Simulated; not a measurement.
Step 2 of the relaxation of Ti on the W site in bcc W, charge 0: positions (Å) and forces (eV/Å). These are PBE, PAW (plane waves to 420 eV) values and carry that method's errors. 4×4×4 shifted k-points, no spin polarisation. The relaxation began from host sites. No random moves were made, so the site's symmetry is held.

```
54
Lattice="9.5529 0.0000 0.0000 0.0000 9.5529 0.0000 0.0000 0.0000 9.5529" Properties=species:S:1:pos:R:3:forces:R:3 pbc="T T T"
Ti     0.0000     0.0000     0.0000    0.0000    0.0000    0.0000
W      1.6058     1.6058     1.6058   -0.2362   -0.2362   -0.2362
W      0.0000     0.0000     3.1388    0.0000    0.0000    0.7150
W      1.5816     1.5816     4.7764    0.1125    0.1125    0.0000
W      0.0000     0.0000     6.4141    0.0000    0.0000   -0.7150
W      1.6058     1.6058     7.9471   -0.2362   -0.2362    0.2362
W      0.0000     3.1388     0.0000    0.0000    0.7150    0.0000
W      1.5816     4.7764     1.5816    0.1125    0.0000    0.1125
W      0.0000     3.1855     3.1855    0.0000    0.0175    0.0175
W      1.5890     4.7764     4.7764    0.0361    0.0000    0.0000
W      0.0000     3.1855     6.3674    0.0000    0.0175   -0.0175
W      1.5816     4.7764     7.9713    0.1125    0.0000   -0.1125
W      0.0000     6.4141     0.0000    0.0000   -0.7150    0.0000
W      1.6058     7.9471     1.6058   -0.2362    0.2362   -0.2362
W      0.0000     6.3674     3.1855    0.0000   -0.0175    0.0175
W      1.5816     7.9713     4.7764    0.1125   -0.1125    0.0000
W      0.0000     6.3674     6.3674    0.0000   -0.0175   -0.0175
W      1.6058     7.9471     7.9471   -0.2362    0.2362    0.2362
W      3.1388     0.0000     0.0000    0.7150    0.0000    0.0000
W      4.7764     1.5816     1.5816    0.0000    0.1125    0.1125
W      3.1855     0.0000     3.1855    0.0175    0.0000    0.0175
W      4.7764     1.5890     4.7764    0.0000    0.0361    0.0000
W      3.1855     0.0000     6.3674    0.0175    0.0000   -0.0175
W      4.7764     1.5816     7.9713    0.0000    0.1125   -0.1125
W      3.1855     3.1855     0.0000    0.0175    0.0175    0.0000
W      4.7764     4.7764     1.5890    0.0000    0.0000    0.0361
W      3.1750     3.1750     3.1750    0.1747    0.1747    0.1747
W      4.7764     4.7764     4.7764    0.0000    0.0000    0.0000
W      3.1750     3.1750     6.3778    0.1747    0.1747   -0.1747
W      4.7764     4.7764     7.9639    0.0000    0.0000   -0.0361
W      3.1855     6.3674     0.0000    0.0175   -0.0175    0.0000
W      4.7764     7.9713     1.5816    0.0000   -0.1125    0.1125
W      3.1750     6.3778     3.1750    0.1747   -0.1747    0.1747
W      4.7764     7.9639     4.7764    0.0000   -0.0361    0.0000
W      3.1750     6.3778     6.3778    0.1747   -0.1747   -0.1747
W      4.7764     7.9713     7.9713    0.0000   -0.1125   -0.1125
W      6.4141     0.0000     0.0000   -0.7150    0.0000    0.0000
W      7.9471     1.6058     1.6058    0.2362   -0.2362   -0.2362
W      6.3674     0.0000     3.1855   -0.0175    0.0000    0.0175
W      7.9713     1.5816     4.7764   -0.1125    0.1125    0.0000
W      6.3674     0.0000     6.3674   -0.0175    0.0000   -0.0175
W      7.9471     1.6058     7.9471    0.2362   -0.2362    0.2362
W      6.3674     3.1855     0.0000   -0.0175    0.0175    0.0000
W      7.9713     4.7764     1.5816   -0.1125    0.0000    0.1125
W      6.3778     3.1750     3.1750   -0.1747    0.1747    0.1747
W      7.9639     4.7764     4.7764   -0.0361    0.0000    0.0000
W      6.3778     3.1750     6.3778   -0.1747    0.1747   -0.1747
W      7.9713     4.7764     7.9713   -0.1125    0.0000   -0.1125
W      6.3674     6.3674     0.0000   -0.0175   -0.0175    0.0000
W      7.9471     7.9471     1.6058    0.2362    0.2362   -0.2362
W      6.3778     6.3778     3.1750   -0.1747   -0.1747    0.1747
W      7.9713     7.9713     4.7764   -0.1125   -0.1125    0.0000
W      6.3778     6.3778     6.3778   -0.1747   -0.1747   -0.1747
W      7.9471     7.9471     7.9471    0.2362    0.2362    0.2362
```

The cell's energy here lies 0.13 eV above the relaxed end, reached after 3 steps.
